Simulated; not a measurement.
The reference is ZrS$_{2}$ in the CdI2 type structure (space group P-3m1, No. 164; a = 3.635 Å, c = 5.720 Å; layered, stacked along the Cartesian z axis).

(Cell as relaxed with PBE-D3(BJ).)

Levels (PAW): PBE-D3(BJ) (420 eV, no spin-orbit coupling); PBEsol-D3(BJ) (420 eV, without spin-orbit coupling).

Each level relaxes its own structure.

```
base                 PBE-D3(BJ)  PBEsol-D3(BJ)
-------------------  ----------  -------------
volume per atom        21.81 Å³       20.47 Å³
lattice parameter a     3.635 Å        3.578 Å
band gap                0.66 eV        0.29 eV
```

Now apply this change: the layers are restacked (two layers a cell, second shifted by a/√3 one way, start P-3m1; a/√3 is a third of the long diagonal of a hexagonal layer's cell, and shifts in brackets are in units of the in-plane vectors) and relaxed.

```tsv
quantity	PBE-D3(BJ)	PBEsol-D3(BJ)
band gap	0.68 eV	0.31 eV
volume per atom	23.18 Å³	21.80 Å³
shift of the gap caused by the change	+0.03 eV	+0.02 eV
gap character (in this cell's own zone, which can be folded)	indirect, K–Γ (80 % along) → M	indirect, K–Γ (80 % along) → M
```

PBE-D3(BJ)'s band gap lies 0.375 eV above PBEsol-D3(BJ)'s; PBE-D3(BJ)'s volume per atom lies 1.38 Å³ above PBEsol-D3(BJ)'s (6.3 %); the two agree on the gap character. Neither level is exact; PBEsol-D3(BJ) is the comparison here, not a measurement.

Stability against distortions was not tested. A zero or small gap of ZrS2 can be the functional's error rather than a property of the material.
